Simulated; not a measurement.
Subject: the energy of configuration A over configuration B. The value is E(A) − E(B).

Cell A: a sheet of composition Zr2C built on ZrC (rock salt, Fm-3m) (111), with 2 atoms on that crystal's sites, 3 atoms, hexagonal cell of 3.33 Å (9.6 Å²), symmetry P-6m2, 2.7 Å thick under 16 Å of vacuum, in-plane vectors held at the crystal's; planes from bottom to top: Zr | C | Zr; spin state with PBE: run without spin, k-point mesh 10×10×1.
```yaml
crystal:
  lattice:
    - [3.32985, 0.00000, 0.00000]
    - [-1.66492, 2.88373, 0.00000]
    - [0.00000, 0.00000, 18.71881]
  atoms:
    - { symbol: Zr, position: [0.33333, 0.66667, 0.57327] }
    - { symbol: C, position: [0.00000, 0.00000, 0.50000] }
    - { symbol: Zr, position: [0.33333, 0.66667, 0.42673] }
```

Cell B: a sheet of composition Zr2C laid out as a (111) plane of ZrC (rock salt, Fm-3m), 3 atoms, hexagonal cell of 3.33 Å (9.6 Å²), symmetry P-3m1, 2.5 Å thick under 16 Å of vacuum, in-plane vectors held at the crystal's; planes from bottom to top: Zr | C | Zr; all atoms within 0.5 Å of the crystal's sites, so no reconstruction; a model cell; spin state with PBE: run without spin, k-point mesh 10×10×1.
```xyz
3
Lattice="3.3298 0.0000 0.0000 -1.6649 2.8837 0.0000 0.0000 0.0000 18.7188" Properties=species:S:1:pos:R:3 pbc="T T T"
Zr     0.0000     1.9225    10.6061
C      0.0000     0.0000     9.3594
Zr     1.6649     0.9612     8.1127
```

Computed with an electronic-structure code (plane waves, PAW), the program's default PAW set, cutoff 420 eV, 500 eV for r2SCAN. The structures are at rest with PBE, within the held lattices; other levels are single points on them. Neutral cells; Fermi-Dirac smearing of at most 0.05 eV in the solids, energies taken to zero width. The lattices are those relaxed with PBE or held as stated, so at other levels the solids can be strained, which adds to the spread. A dispersion term (D3(BJ), or D4 for r2SCAN) was computed beside these levels and is taken off wherever the name lacks it. Static lattices, no vibrational contributions. Cell A has symmetry P-6m2 and got no random move, so less symmetric positions, which may lie lower, weren't tried. Cell B has symmetry P-3m1 and got no random move, so less symmetric positions, which may lie lower, weren't tried.

What is the computed value (PBE)?

1.55 eV for A less B, so B lies lower.

What do the other levels give, and how wide is the spread?


```
Functional  value (eV)  less PBE
----------  ----------  --------
r2SCAN            1.59      0.04
```

The levels span only 0.04 eV, too little to tell them apart.

The program is an electronic-structure code.
